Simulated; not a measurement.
## A computed series for MoS2: stacking variants

Base system: MoS$_{2}$ in the 2H-MoS2 type structure (space group P6_3/mmc, No. 194; layered, stacked along the Cartesian z axis).

```
CELL_PARAMETERS angstrom
      3.17320     0.00000     0.00000
     -1.58660     2.74807     0.00000
      0.00000     0.00000    12.43700
ATOMIC_POSITIONS crystal
  Mo 0.33333 0.66667 0.25000
  Mo 0.66667 0.33333 0.75000
  S  0.33333 0.66667 0.62490
  S  0.66667 0.33333 0.12490
  S  0.66667 0.33333 0.37510
  S  0.33333 0.66667 0.87510
```

Each stacking is fully relaxed; a/√3 is a third of the long diagonal of a hexagonal layer's cell, and shifts in brackets are in units of the in-plane vectors.

Level of theory: r2SCAN+rVV10, no SOC, earlier PAW set.

Notes on the quantities. gap character: in this cell's own zone, which can be folded; energy relative to the base: σ→0.

```tsv
change	gap character	band gap	energy relative to the base	volume per atom
base	indirect, Γ → K–Γ (47 % along)	1.01 eV	0 meV/atom	18.08 Å³
two layers a cell, second shifted by a/√3 one way, start P-6m2	indirect, Γ → K	1.00 eV	+1 meV/atom	18.03 Å³
one layer a cell, next layer not shifted, start P-6m2	indirect, A → K	1.34 eV	+25 meV/atom	19.77 Å³
two layers a cell, second turned by 180° and shifted by a/√3 the other way, start P6_3/mmc	indirect, Γ → K	1.04 eV	+5 meV/atom	18.23 Å³
two layers a cell, second turned by 180° and shifted by a/√3 one way, start P6_3/mmc	indirect, Γ → H	1.33 eV	+24 meV/atom	19.69 Å³
one layer a cell, next layer shifted by a/√3 one way, start R3m	indirect, T → k = (0.167, -1/2, -0.167) in the run's primitive reciprocal basis	1.02 eV	+1 meV/atom	18.03 Å³
```

Stability against distortions was not tested. k-point labels follow each cell's own Brillouin zone.
